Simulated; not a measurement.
By PBEsol, the system below comes out a metal.

## Open channels of Ni (Fm-3m, fcc (Cu type), 1 atom a cell, 10.5 Å³ an atom, -2 GPa at this level) against energy

Method: PBEsol (plane waves, PAW).

Direction: normal of (111); mesh across the current 48×48; rigid bands, no spin-orbit coupling. The ferromagnetic order is imposed.

```
E − E_F (eV)  G/A (10¹⁵ S/m²)
------------  ---------------
-1.5                      2.4
-1.3                      2.2
-1.1                      2.2
-0.9                      2.5
-0.7                      2.6
-0.5                      1.8
-0.3                      1.6
-0.1                      [?]
0.1                       1.9
0.3                       1.3
0.5                       [?]
0.7                       [?]
0.9                       1.1
1.1                       1.1
1.3                       1.1
1.5                       [?]
```

Task: Fill in the missing entries.

Result: 
- -0.1, G/A (10¹⁵ S/m²): 1.7
- 0.5, G/A (10¹⁵ S/m²): 0.98
- 0.7, G/A (10¹⁵ S/m²): 1.0
- 1.5, G/A (10¹⁵ S/m²): 1.2
